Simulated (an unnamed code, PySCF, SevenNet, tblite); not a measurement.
How well does each level of theory give the cohesive energy of antifluorite Na₂S?

Reference value: 2.98 ± 0.03 eV/atom (worked out here from tabulated enthalpies at 298 K, copied from a table, unchecked, brought to a static lattice with a Debye model, atoms in their spin–orbit ground levels; inputs from the CRC Handbook).

Q: What do GFN1-xTB, SevenNet-0, LDA, PBE, PBEsol, r²SCAN, B3LYP (VWN-RPA form), HSE06, PBE0, r²SCAN0, r²SCANh, Hartree–Fock give, and how far is each from the reference?

A: 
| level (code) | value (eV/atom) | cell (Å³/atom) | error (eV/atom) |
|---|---|---|---|
| GFN1-xTB (tblite) | 4.72 | 23.31 | +1.74 |
| SevenNet-0 | 2.89 | 23.67 | -0.09 |
| LDA (unnamed code) | 3.24 | 21.68 | +0.26 |
| PBE (PySCF) | 2.80 ± 0.04 | 23.88 | -0.18 |
| PBEsol (unnamed code) | 2.97 | 22.90 | -0.01 |
| r²SCAN (unnamed code) | 2.98 | 23.01 | 0.00 |
| B3LYP (VWN-RPA form) (unnamed code) | 2.72 | 23.55 | -0.26 |
| HSE06 (unnamed code) | 2.82 | 23.13 | -0.16 |
| PBE0 (unnamed code) | 2.82 | 23.11 | -0.16 |
| r²SCAN0 (unnamed code) | 2.93 | 22.79 | -0.05 |
| r²SCANh (unnamed code) | 2.96 | 22.92 | -0.02 |
| Hartree–Fock (unnamed code) | 2.05 | 24.36 | -0.93 |

Leaving aside GFN1-xTB (doubt noted below), SevenNet-0 (doubt noted below): Once the reference is moved by up to 0.20 eV/atom (a margin picked here for doubts on the reference and the settings) and values within 0.03 eV/atom count as equal, the nearest can be r²SCAN (0.00 eV/atom), PBEsol (-0.01 eV/atom), r²SCANh (-0.02 eV/atom), r²SCAN0 (-0.05 eV/atom), HSE06 (-0.16 eV/atom), PBE0 (-0.16 eV/atom), PBE (-0.18 eV/atom) or LDA (+0.26 eV/atom). Among them Hartree–Fock (-0.93 eV/atom) misses by most. Within 0.5 eV/atom: LDA, PBE, PBEsol, r²SCAN, B3LYP (VWN-RPA form), HSE06, PBE0, r²SCAN0, r²SCANh.

Free atoms are spin-polarised, in the lowest state found; at levels without +SOC their spin–orbit coupling is left out.  A ± on a computed value is a rough bar: the spread of its extrapolation, a floor set from checks against published values, or a statistical error. GFN1-xTB: the free atoms are run in the same model without spin. GFN1-xTB: the method was fitted mainly to molecules. GFN1-xTB: the run uses a supercell at the zone centre in place of a k mesh. SevenNet-0: free atoms can lie outside what these potentials were trained on. Each level is taken at its own relaxed cell, except GFN1-xTB, which was run at a fixed input cell, so its volume is no prediction. Cutoffs and k meshes differ between the levels. The unnamed code's density-functional and Hartree–Fock values are scalar-relativistic unless marked +SOC, with PAW data made under PBE.

Machine-learned potentials (SevenNet-0) are trained on DFT data: a solid inside that data is no test of them.

Differences are worked out from the printed values.

The unnamed code is a quantum-chemistry and plane-wave program.
